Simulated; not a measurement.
Cost and result by functional for the surface energy of the (10-10) surface of beta Ge3N4 in its 1x1 cell (cut with top plane N, bottom plane N), outermost plane spacing 1.01 Å in the ideal cut (in the relaxation 4 Ge–N bonds formed; 2 Ge–N bonds broke), in the program (plane waves, PAW). Single points on the PBE structure, on one kind of machine; costs are rough ratios of the slab run's core time (references not counted) to the cheapest single point. r2SCAN's cost holds its higher cutoff (500 against 420 eV). Differences are taken against HSE06 for comparison alone: no measured value is at hand, so the table doesn't rank accuracy. HSE06 ran on a coarser k-mesh, which lowers its cost and carries part of its shift.

Model: 28-atom slab, Ge12N16, 13.7 Å thick at the start, 8x3x1 mesh, Fermi-Dirac 0.025 eV, dipole correction, all atoms relaxed; symmetry of the start imposed; no spin, no spin-orbit, no U. These notes are the PBE run's.

```json
[
 {"functional": "LDA", "relative cost": "1", "surface energy (J/m²)": "1.85", "less HSE06 (J/m²)": "0.05"},
 {"functional": "PBEsol", "relative cost": "1", "surface energy (J/m²)": "1.62", "less HSE06 (J/m²)": "-0.17"},
 {"functional": "RPBE", "relative cost": "1", "surface energy (J/m²)": "1.31", "less HSE06 (J/m²)": "-0.49"},
 {"functional": "r2SCAN", "relative cost": "1", "surface energy (J/m²)": "1.83", "less HSE06 (J/m²)": "0.03"},
 {"functional": "HSE06", "relative cost": "10", "surface energy (J/m²)": "1.80", "less HSE06 (J/m²)": "0.00"},
 {"functional": "PBE (the relaxed run's value)", "relative cost": "–", "surface energy (J/m²)": "1.49", "less HSE06 (J/m²)": "-0.31"}
]
```

The values span 0.54 J/m², while the single points' costs differ by a factor of roughly 10. Differences are of unrounded values.

The program is a quantum-chemistry and plane-wave code.
